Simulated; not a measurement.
wurtzite GaN, (11-20) cell, strained to ZnO (held in plane at the lattice of ZnO): strain +1.91 and +0.96 % in plane, -0.83 % along the normal after relaxing.

```xyz
8
Lattice="5.6802 0.0000 0.0000 0.0000 5.2938 0.0000 0.0000 0.0000 3.1916" Properties=species:S:1:pos:R:3 pbc="T T T"
Ga    -0.0034    -0.0004     0.0000
N     -0.0138     1.9909     0.0000
Ga     3.7902     2.6465     0.0000
N      3.8007     4.6378     0.0000
Ga     2.8367    -0.0004     1.5958
N      2.8263     1.9909     1.5958
Ga     0.9501     2.6465     1.5958
N      0.9605     4.6378     1.5958
```

Methods: PBE (plane waves to 420 eV, PAW); HSE06 (plane waves to 420 eV, PAW). Geometries and values that name no level are of the first. Spin–orbit coupling is left out; PBE gaps are too small against experiment. Its k-point mesh 6×6×10, Fermi–Dirac width 0.01 eV. HSE06 ran on meshes of its own (4×4×6); its edges and gaps are taken over the mesh and over extra points off it, mostly where PBE has its edges.

All levels ran on one geometry.

```
level    mesh  gap (eV)  valence edge over the mean potential (eV)  conduction edge (eV)
-----  ------  --------  -----------------------------------------  --------------------
PBE    6×6×10      1.48                                       4.02                  5.50
HSE06   4×4×6       [?]                                        [?]                   [?]
```

Question: Complete the blanks.

Answer: 
- HSE06, gap (eV): 2.69
- HSE06, valence edge over the mean potential (eV): 3.21
- HSE06, conduction edge (eV): 5.90
